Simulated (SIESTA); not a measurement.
SIESTA 5.4.2, DFT, PBE, numerical atomic orbitals DZP, PseudoDojo PBE standard norm-conserving (rewritten from UPF to PSML): bcc W, atoms displaced, 1 atom. Basis and mesh were picked for this test and aren't claimed converged.

```yaml
cell: 2.74, 2.74, 2.74 Å; 109.5, 109.5, 109.5°
task: scf
k mesh: 12×12×12
PAO.BasisSize: DZP
PAO.EnergyShift: 0.01 Ry
MeshCutoff: 300 Ry
ElectronicTemperature: 1000 K
MaxSCFIterations: 200
SCF.Mixer.Method: Pulay
SCF.Mixer.Weight: 0.1
SCF.Mixer.History: 6
SCF.DM.Tolerance: 0.0001
SolutionMethod: diagon (default)
Diag.Algorithm: Divide-and-Conquer (default)
SCF.Mix: Hamiltonian (default)
SCF.H.Tolerance: 0.001 eV (default)
SCF.Mixer.Variant: stable (default)
k-points: 948
basis_orbitals: 19
electrons: 14
real_space_mesh: 24×24×24
```

Hardware: Intel Xeon 6 (Granite Rapids), 96 cores on 1 socket, 2 hardware threads a core, 3 L3 cache groups, 3 NUMA nodes.

Wall times, medians of two to five repeats, each run alone on the node (launch to exit). Unless noted, each process is bound to its own block of adjacent cores. Build: conda-forge: Open MPI, OpenBLAS, ScaLAPACK, ELSI, no OpenMP. Other compilers and libraries give other times. Scratch files lie in a memory file system.

Measured so far:

```json
[
 {"cores": "1", "layout": "1 rank", "wall time": "12 s"},
 {"cores": "2", "layout": "2 ranks, Diag.ParallelOverK = true", "wall time": "6.7 s"},
 {"cores": "4", "layout": "4 ranks, Diag.ParallelOverK = true", "wall time": "4.1 s"}
]
```

**Question.** Still to be tried: 8 ranks, Diag.ParallelOverK = true; 16 ranks, Diag.ParallelOverK = true. How far does this job scale usefully (efficiency of one half or more)?

**Answer.** Efficiency, counted from 1 core, stays above one half up to 8 cores and is 35 % at 16. The shortest time, 2.2 s, comes at 16 cores. The share that grows most is that of start and exit outside the program's clock: from 4.8 % of the time on 1 core to 28 % on 16. Not in the table, for want of a like result or a clean timing: 96, 64, 48, 32, 24 cores. The largest part on 16 cores, solving for the density matrix (compute_dm), takes 8.7 s on 1 and 0.67 s there.

```
cores                               layout  wall time  speed-up over 1  efficiency  core-seconds
-----  -----------------------------------  ---------  ---------------  ----------  ------------
1                                   1 rank       12 s             1.0×       100 %            12
2       2 ranks, Diag.ParallelOverK = true      6.7 s             1.8×        89 %            13
4       4 ranks, Diag.ParallelOverK = true      4.1 s             2.9×        74 %            16
8       8 ranks, Diag.ParallelOverK = true      2.7 s             4.4×        55 %            22
16     16 ranks, Diag.ParallelOverK = true      2.2 s             5.5×        35 %            34
```
